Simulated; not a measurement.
Cubic perovskite PbTiO3 (cubic high-temperature phase), treated with r²SCAN-D4 (plane waves, PAW).

Input:

Input:
```yaml
crystal:
  lattice:
    - [3.9005973979, 0.0, 0.0]
    - [0.0, 3.9005973979, 0.0]
    - [0.0, 0.0, 3.9005973979]
  atoms:
    - { symbol: Ti, position: [0.5, 0.5, 0.5] }
    - { symbol: Pb, position: [0.0, 0.0, 0.0] }
    - { symbol: O, position: [0.5, 0.0, 0.5] }
    - { symbol: O, position: [0.0, 0.5, 0.5] }
    - { symbol: O, position: [0.5, 0.5, 0.0] }
basis:
  ecutwfc: 560
  ecutrho_ratio: 4
  xc_grid: 3
kpoints:
  mp_grid: { grid: [8, 8, 8] }
hamiltonian:
  xc: r2scan
  dispersion: d4
  pseudopotentials: { kind: paw }
scf:
  occupations: { method: fermi_dirac, width: 0.01 }
  convergence: { dr2_threshold: 0.0000000005 }
output:
  forces: true
  stress: true
  eigenvalues: true
```

From the output:

```
Crystal: 5 atoms, lattice volume = 59.346 Å³
Basis set: ecut = 560 eV, 1791 PW (Γ), exchange–correlation on 96×96×96 points (27 copies of the dense FFT grid, shifted against one another)
Bands: 27, of which v1, the nominal top of the filled ones, is band 22 counted from 1 (21 counted from 0)
Symmetry: 48 space group operations
Space group: Pm-3m (ITA 221), of the structure as read, at distance tolerance 3.9e-5 Å
k-points: 35 of 512
Functional: x = r2scan, c = r2scan; τ floored in thin density (d = 2e-4 eV/Å³)
SCF iter   1: F=—  HF=-16136.208832 eV  |F-HF|=—  |Δ(HF+E_count)|=         —  Δρ=2.07e-2  dr2=2.96e-1  dr2_τ=2.37e-1
SCF iter   2: F=—  HF=-16136.261801 eV  |F-HF|=—  |Δ(HF+E_count)|=   5.30e-2  Δρ=8.86e-3  dr2=2.15e-2  dr2_τ=1.33e-2
  ...
SCF iter   8: F=—  HF=-16136.259792 eV  |F-HF|=—  |Δ(HF+E_count)|=   6.50e-9  Δρ=5.71e-6  dr2=2.01e-8  dr2_τ=7.62e-10
SCF iter   9: F=-16136.259792 eV  HF=-16136.259792 eV  |F-HF|=2.73e-11  |Δ(HF+E_count)|=   2.56e-9  Δρ=3.76e-7  dr2=6.38e-11  dr2_τ=1.12e-11
SCF 1 converged in 9 iterations: F = -16136.259792 eV  dr2 = 6.38e-11
SCF converged after 9 iterations
Free energy (F): -16136.259792 eV
Internal energy: -16136.259792 eV  (E = F + TS)
E sigma→0 (E₀):  -16136.259792 eV
Fermi energy:    12.117445 eV
--- Forces (eV/Å), atoms counted from 1 ---
  atom   1  Ti     0.00000000    -0.00000000     0.00000000
  atom   2  Pb    -0.00000000     0.00000000     0.00000000
  atom   3  O     -0.00000000    -0.00000000     0.00000000
  atom   4  O      0.00000000     0.00000000     0.00000000
  atom   5  O      0.00000000     0.00000000     0.00000000
--- Stress (GPa, compression-positive) ---
        4.129474      -0.000000       0.000000
        0.000000       4.129474       0.000000
        0.000000       0.000000       4.129474
  P = ⅓ Tr σ = 4.1295 GPa (41.295 kbar)
```

The cell is one volume of an energy–volume scan, off the minimum.

The PAW data were made under PBE.

Note: held by symmetry at 0 K, a high-temperature phase can be a saddle point.
